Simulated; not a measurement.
Start of a relaxation of (Si,C)3N4 alloy cell C21N32Si3 (beta-Si3N4 type start), prepared with a machine-learned potential:

```
CELL_PARAMETERS angstrom
      6.50648    -0.02600     2.49640
     -3.28729     5.76359     2.52743
     -3.33024    -5.87537     5.25549
ATOMIC_POSITIONS crystal
  C  0.15112 0.74848 0.93466
  C  0.40012 0.99677 0.17152
  C  0.64978 0.24718 0.39476
  Si 0.89918 0.47830 0.66236
  C  0.61549 0.00973 0.85277
  C  0.86141 0.25965 0.07739
  C  0.08854 0.50429 0.30818
  C  0.29499 0.73046 0.50228
  C  0.30753 0.12932 0.92504
  C  0.55446 0.38114 0.15138
  C  0.78768 0.62842 0.38951
  Si 0.05672 0.88222 0.65466
  C  0.46701 0.68372 0.89907
  C  0.70598 0.88717 0.11076
  C  0.95169 0.13314 0.33153
  C  0.19488 0.28746 0.61517
  C  0.22347 0.44939 0.04360
  C  0.45710 0.68414 0.27555
  Si 0.68608 0.97454 0.53674
  C  0.97964 0.19596 0.81314
  C  0.52891 0.31393 0.76573
  C  0.78305 0.56372 0.97311
  C  0.02801 0.80810 0.20312
  C  0.29777 0.04631 0.43796
  N  0.28081 0.61004 0.94647
  N  0.52950 0.86656 0.19319
  N  0.79921 0.13991 0.41966
  N  0.02914 0.30639 0.68181
  N  0.48130 0.14674 0.83517
  N  0.74299 0.41467 0.07933
  N  0.95325 0.63505 0.28409
  N  0.24424 0.89971 0.54254
  N  0.72980 0.44981 0.80355
  N  0.99399 0.70778 0.03158
  N  0.24190 0.94381 0.26754
  N  0.51383 0.14545 0.49175
  N  0.00868 0.32203 0.97333
  N  0.24702 0.55392 0.20781
  N  0.46947 0.76373 0.44292
  N  0.76580 0.06637 0.75196
  N  0.06092 0.71060 0.76865
  N  0.29127 0.96243 0.00670
  N  0.53629 0.21226 0.23081
  N  0.76067 0.46045 0.47030
  N  0.72635 0.05194 0.01953
  N  0.97687 0.28987 0.23733
  N  0.16253 0.54301 0.47640
  N  0.48206 0.80661 0.79618
  N  0.36031 0.32696 0.03667
  N  0.59562 0.57211 0.26680
  N  0.83426 0.80934 0.51146
  N  0.11584 0.08224 0.81742
  N  0.38530 0.37792 0.69966
  N  0.64788 0.68923 0.99782
  N  0.90077 0.93700 0.22133
  N  0.16152 0.17251 0.46023
```

All values below come from PBE (plane waves to 420 eV, PAW). Spin–orbit coupling is left out. Its k-point mesh 3×3×3, Fermi–Dirac width 0.01 eV.

Held fixed: nothing of the cell; free forces relaxed under 0.03 eV/Å.

Task: What does it relax into, and how much energy is released?

Result: The energy falls by 1.145 eV, and the end has space group P1.

```
CELL_PARAMETERS angstrom
      6.50247    -0.01974     2.49729
     -3.28256     5.78051     2.53592
     -3.34741    -5.91354     5.29230
ATOMIC_POSITIONS crystal
  C  0.14770 0.75150 0.93679
  C  0.39976 0.99457 0.17228
  C  0.64980 0.24522 0.39260
  Si 0.89054 0.48465 0.66560
  C  0.62720 0.00829 0.85489
  C  0.85980 0.26205 0.07813
  C  0.08685 0.50578 0.30862
  C  0.30060 0.73226 0.50075
  C  0.30627 0.12932 0.92341
  C  0.55680 0.37790 0.14952
  C  0.79127 0.62563 0.38710
  Si 0.05673 0.88196 0.65411
  C  0.46499 0.68541 0.90081
  C  0.70726 0.88503 0.11244
  C  0.95693 0.13495 0.33411
  C  0.19092 0.29756 0.60834
  C  0.22436 0.44658 0.04324
  C  0.45904 0.67925 0.27403
  Si 0.68577 0.97729 0.53283
  C  0.98254 0.20120 0.81218
  C  0.52308 0.31085 0.76642
  C  0.77993 0.56143 0.97471
  C  0.02674 0.80627 0.20600
  C  0.30089 0.04635 0.43715
  N  0.28182 0.60881 0.94441
  N  0.52779 0.86469 0.19208
  N  0.79768 0.13581 0.41546
  N  0.03143 0.32306 0.68876
  N  0.47949 0.14669 0.83458
  N  0.73130 0.39812 0.06720
  N  0.96734 0.64887 0.29771
  N  0.25146 0.89988 0.54602
  N  0.72322 0.45422 0.80141
  N  0.99459 0.70170 0.03447
  N  0.24320 0.94163 0.27017
  N  0.51726 0.14239 0.49039
  N  0.01162 0.32249 0.97284
  N  0.25027 0.55379 0.20591
  N  0.46973 0.76495 0.43952
  N  0.76773 0.06470 0.74918
  N  0.05569 0.71478 0.77117
  N  0.28908 0.96126 0.00731
  N  0.53388 0.21084 0.23301
  N  0.75505 0.45934 0.47043
  N  0.73171 0.05206 0.01844
  N  0.97141 0.29550 0.24067
  N  0.16745 0.54320 0.47588
  N  0.48009 0.81249 0.80562
  N  0.35970 0.32430 0.03548
  N  0.59991 0.56996 0.26388
  N  0.83448 0.80862 0.51346
  N  0.11793 0.08625 0.81162
  N  0.37692 0.36508 0.69588
  N  0.65171 0.69036 0.00034
  N  0.90039 0.93603 0.22154
  N  0.15284 0.16684 0.45913
```
